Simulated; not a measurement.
Start from MgS in the rock salt structure (space group Fm-3m, No. 225; a = 5.2297 Å). Axes: x, y, z lie along the cube axes.

Calculations: plane-wave PAW DFT at the PBE level (unnamed code 420 eV), scalar-relativistic without spin-orbit coupling.

For the base:

| Item | Result |
|---|---|
| Band gap | 2.76 eV |
| Smallest direct gap | 3.60 eV |
| Valence-band top at Γ | 0.00, 0.00, 0.00 eV |

The change: tensor shear ε_xy = +0.29 % (engineering shear γ = 0.0058); the atoms relax in the strained cell.

Question: How does this affect the band gap?

Answer: The band gap drops by 0.03 eV to 2.73 eV.

Question: What happens to the stress?

Answer: The stress (xx, yy, zz, yz, xz, xy; compression positive) is (0.00, 0.00, 0.00, 0.00, 0.00, -0.31) GPa.

Question: What does the calculation give for the smallest direct gap after the change?

Answer: The smallest direct gap decreases by 0.027 eV to 3.58 eV.

Question: Predict the new valence-band top at Γ.

Answer: The valence-band top at Γ (three highest levels, from the VBM) becomes 0.00, -0.03, -0.05 eV (base: 0.00, 0.00, 0.00 eV).

Whether these cells are dynamically stable was not tested.
